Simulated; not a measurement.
## CsPbCl3: H interstitial (started 2.39 Å from the nearest host atom)

Start from a 10-atom supercell of CsPbCl3 in the cubic perovskite structure (space group Pm-3m, No. 221; a = 5.619 Å) at its relaxed geometry.

Modification: one H atom is added in an open site, starting 2.39 Å from the nearest host atom, atoms relaxed at fixed cell, starting from a slightly rattled geometry.

Method: PBEsol (PAW, spin-orbit coupling left out), earlier PAW set. k-mesh 4×4×4 (Γ-centred); smearing 0.01 eV (Fermi–Dirac).

| quantity | base | changed | shift |
|---|---|---|---|
| pressure | 0.0 GPa | -0.4 GPa | -0.4 GPa |
| largest displacement of a host atom from its site in the perfect cell | – | 0.61 Å | – |
| final site of the added atom | – | 2 Cs at 2.93–2.96 Å (bent) | – |

Cost of the whole job for the changed cell (relaxation, final SCF and bands): about 20 core-minutes (a rough figure).

Other magnetic orders, which the real material may have, were not ruled out. The cell is small, so the values are those of an ordered compound at a high defect concentration; dilute-limit values will differ. Many cubic perovskites are stable only at high temperature; tilts and polar distortions were not tested. The defect cell is spin-polarised and ends with 1.0 μB. This is not the structure that CsPbCl3 has at room temperature and ambient pressure.
